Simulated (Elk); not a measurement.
# Several settings converged on LaS (Fm-3m, 2 atoms in the cell)

```yaml
crystal:
  lattice:
    - [0.00000, 2.95043, 2.95043]
    - [2.95043, 0.00000, 2.95043]
    - [2.95043, 2.95043, 0.00000]
  atoms:
    - { symbol: La, position: [0.00000, 0.00000, 0.00000] }
    - { symbol: S, position: [0.50000, 0.50000, 0.50000] }
```

Base method: PBEsol, all-electron FP-LAPW, Elk's shipped species files, APW+lo basis with extra local orbitals (Elk 10.2.4).

Base settings: xctype = 22; rgkmax = 7.5; swidth = 0.00367493 Ha; ngridk = 5 5 5; tforce = true; gmaxvr = 18 1/bohr; lmaxapw = 10; lmaxo = 8; nxlo = 2; lorbcnd = true.

Core times come from one kind of shared machine, to one figure; runs under 30 s give none.

**The k-point mesh**

The second cell is the first with its lattice scaled by 0.98.

Only quantities that move along the ladder and can be compared are tabulated.

| ngridk | free energy less the last step's (meV/atom) | energy of the compressed cell less the first (meV/atom) | core time / last (rough) |
|---|---|---|---|
| 2 2 2 | -133.30 | -22.37 | – |
| 4 4 4 | 4.00 | -12.40 | 0.4 |
| 5 5 5 | -8.13 | -12.51 | – |
| 7 7 7 | 3.27 | -11.53 | – |
| 9 9 9 | -2.56 | -12.45 | 0.6 |
| 11 11 11 | 0.06 | -11.92 | 0.9 |
| 14 14 14 | 0.00 | -11.97 | 1 |

Coarsest ngridk that holds the energy of the compressed cell less the first within 1 meV/atom of the last step, with all finer ones: 4 4 4, at about 0.4 of the last step's time; the step before is off by 10 meV/atom.

Coarsest ngridk that holds the free energy within 2 meV/atom of the last step, with all finer ones: 11 11 11; the step before is off by 2.6 meV/atom.

The energy difference between the two cells stays within 1 meV/atom of the last step's from 4 4 4 on, the total only from 11 11 11 on: much of the error is common to both cells and cancels.

**The k-point mesh at a smearing width of 0.05 eV**

In this ladder: swidth = 0.00183747 Ha.

The second cell is the first with its lattice scaled by 0.98.

Only quantities that move along the ladder and can be compared are tabulated.

| ngridk | free energy less the last step's (meV/atom) | energy of the compressed cell less the first (meV/atom) | core time / last (rough) |
|---|---|---|---|
| 4 4 4 | 0.98 | -12.67 | – |
| 6 6 6 | -12.74 | -13.43 | 0.1 |
| 9 9 9 | -3.71 | -12.97 | 0.1 |
| 13 13 13 | -0.41 | -12.67 | 0.4 |
| 16 16 16 | -0.37 | -12.69 | 0.5 |
| 23 23 23 | 0.00 | -12.65 | 1 |

Coarsest ngridk that holds the energy of the compressed cell less the first within 0.5 meV/atom of the last step, with all finer ones: 9 9 9, at about 0.1 of the last step's time; the step before is off by 0.78 meV/atom.

Coarsest ngridk that holds the free energy within 2 meV/atom of the last step, with all finer ones: 13 13 13, at about 0.4 of the last step's time; the step before is off by 3.7 meV/atom.

The energy difference between the two cells stays within 1 meV/atom of the last step's from 4 4 4 on, the total only from 13 13 13 on: much of the error is common to both cells and cancels.

**The width of Gaussian smearing**

In this ladder: ngridk = 8 8 8; stype = 0.

Narrow widths need finer meshes than wide ones, so the last steps can hold mesh noise.

Only quantities that move along the ladder and can be compared are tabulated; pressure and forces are left out, as mesh noise rules them at narrow widths.

```csv
swidth,total energy (no entropy term) less the last step's (meV/atom)
0.0367493 Ha,132.57
0.0183747 Ha,30.26
0.0110248 Ha,10.43
0.00367493 Ha,0.00
```

Widest swidth that holds the total energy (no entropy term) within 5 meV/atom: not settled: the last two steps still differ by 10 meV/atom, over half the tolerance, so the ladder does not show it.

On the base run: the starting cell comes from a database of computed structures (which also holds hypothetical and non-ambient phases and stackings), without a prior relaxation at this level. Its lattice was rescaled by up to half a per cent. Values depend on the basis (sphere radii, cutoffs, local orbitals), which need not be converged.

Left out of this page: 2 runs of the series outside the window shown, repeating another row's setting, or not comparable.
